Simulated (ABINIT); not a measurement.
A short convergence ladder for CdF2 (Fm-3m, 3 atoms in the cell)

```xyz
3
Lattice="0.0000 2.6869 2.6869 2.6869 0.0000 2.6869 2.6869 2.6869 0.0000" Properties=species:S:1:pos:R:3 pbc="T T T"
Cd     0.0000     0.0000     0.0000
F      1.3435     1.3435     1.3435
F      4.0304     4.0304     4.0304
```

Base method: LDA (PW92), PAW (JTH v2.0 LDA PAW) (plane waves; ABINIT).

Base settings: pseudos = [Cd.LDA_PW-JTH.xml, F.LDA_PW-JTH.xml]; ecut = 48 Ry; pawecutdg = 96 Ry; pawxcdev = 0; occopt = 3; tsmear = 0.00073499 Ha; ngkpt = 5 5 5; nshiftk = 1; shiftk = 0 0 0; potentials = JTH v2.0 LDA PAW.

**The force threshold of a relaxation**

On CdF₂ (I4mm, 3 atoms in the cell): one atom moved by 0.15 angstrom.

In this ladder: toldfe = default; tolvrs = 1e-11; ionmov = 3; ntime = 40.

The mesh stays at the base's, so the ladder's end is converged at best in this setting alone.

Only quantities that move along the ladder and can be compared are tabulated.

| tolmxf | free energy less the last step's (meV/atom) | largest force left (eV/Å) | relaxation steps |
|---|---|---|---|
| 0.00389 Ha/bohr | 1.25 | 0.1854 | 3 |
| 0.00194 Ha/bohr | 0.00 | 0.0017 | 4 |
| 0.000972 Ha/bohr | 0.00 | 0.0017 | 4 |
| 0.000583 Ha/bohr | 0.00 | 0.0017 | 4 |
| 0.000389 Ha/bohr | 0.00 | 0.0017 | 4 |
| 0.000194 Ha/bohr | 0.00 | 0.0017 | 4 |
| 9.72e-05 Ha/bohr | 0.00 | 0.0017 | 4 |
| 3.89e-05 Ha/bohr | 0.00 | 0.0017 | 4 |
| 1.94e-05 Ha/bohr | 0.00 | 0.0000 | 5 |

Coarsest tolmxf that holds the largest force left within 0.01 eV/Å of the last step, with all finer ones: 0.00194 Ha/bohr; the step before is off by 0.19 eV/Å.

Coarsest tolmxf that holds the free energy within 1 meV/atom of the last step, with all finer ones: 0.00194 Ha/bohr; the step before is off by 1.2 meV/atom.

On the base run: the starting cell has typed, rounded lattice constants, without a prior relaxation at this level. Its lattice was rescaled by up to half a per cent. In the base run, with a pressure of about -6 GPa the cell is away from its equilibrium volume at this level.
